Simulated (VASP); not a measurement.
MgTe: band gap against strain

MgTe (wurtzite, P6_3mc, 33.419 Å³/atom and stress up to 0.02 GPa in the relaxed cell, c along z) under an equal strain ε along x and y, with z held. PBEsol in VASP (plane waves, PAW), 480 eV, 12×12×4 Γ-centred mesh, Gaussian smearing 0.05 eV; ions are relaxed, or left where forces stay under 0.02 eV/Å, within the symmetry of each cell. Gaps are the smallest on the run's k-mesh, which can miss an edge that lies off it, without spin-orbit coupling; in all rows the valence edge lies at Γ and the conduction edge at Γ.

Here s stands for strain and Eg for gap.

```csv
strain (%),gap (eV)
-3.00,?
-1.50,2.495
-1.00,2.466
-0.50,2.436
0.00,2.387
```

Taking a straight line for Eg over the 4 complete rows: Means: s -0.75000, Eg 2.4460. About the means, the sum of products is -0.088500 and the sum of squares of s is 1.2500; the slope is their ratio. Least squares gives Eg = 2.3929 - 0.07080·s. Residuals (row less fit): -0.0041, 0.0023, 0.0077, -0.0059; standard error 0.0076 (degrees of freedom: 2). Over these rows the gap moves by -7.1 ± 0.7 eV per unit strain.

What does the fit predict for Eg at s = -3.00, and how far is the calculated value from it?

Eg = 2.3929 - 0.07080 × (-3.0) = 2.6053 eV. The calculation gives 2.573 eV, 0.0323 eV below the prediction (17.4 % of the range of Eg in the table with this value filled in). The row lies outside the fitted rows, so this is an extrapolation. From the scatter of the fitted rows alone, a prediction at this place has a standard error of 0.0175 eV, so the miss is 1.8 times that.

A polynomial of degree 2 through the 6 other runs of the series gives 2.566 there, nearer the calculated value. The rows show a kink more than a smooth curve, though: the gap changes much faster between 0 and -0.50 % than between the rows beyond, which suggests that the top valence levels at Γ cross there. The straight line mixes the two slopes, and so predicts too large a gap at strong compression. Spin-orbit coupling is left out, which can shift this property for MgTe. Rows are the converged runs of the series near zero and its far end, less any whose ions stayed unrelaxed beside relaxed ones.
